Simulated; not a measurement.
Structures of equal composition on the (100) surface of rock-salt TaC: Mg on all Ta sites of the second plane; Mg on all Ta sites of the top plane. The slabs share one bottom face, and each structure is named by its start. These are constructed structures in small cells; real faces may alloy, dewet or reconstruct in larger ones, and not all known structures of the face are among them. Slabs of about 11 Å with all that they carry, Fermi-Dirac smearing of 0.1 eV. Bottom of the slabs: a bare face, its two planes held. Relaxed from the named starts with such symmetry as they have, on meshes of like density; energies extrapolated to zero smearing; no spin-orbit coupling, no U. Spin-polarised runs, if any, are marked in brackets, and their order is one that fits the cell; the others ran without spin.

Host crystal: rock-salt TaC, a metal or without a clear band gap (PBE).

Method: r2SCAN, at the PBE geometry (plane waves to 500 eV, PAW).

Task: Order them by energy per 1x1 cell (lowest first) at the level r2SCAN, at the PBE geometry.

Result: Mg on all Ta sites of the second plane (0.000 eV), Mg on all Ta sites of the top plane (0.389 eV)
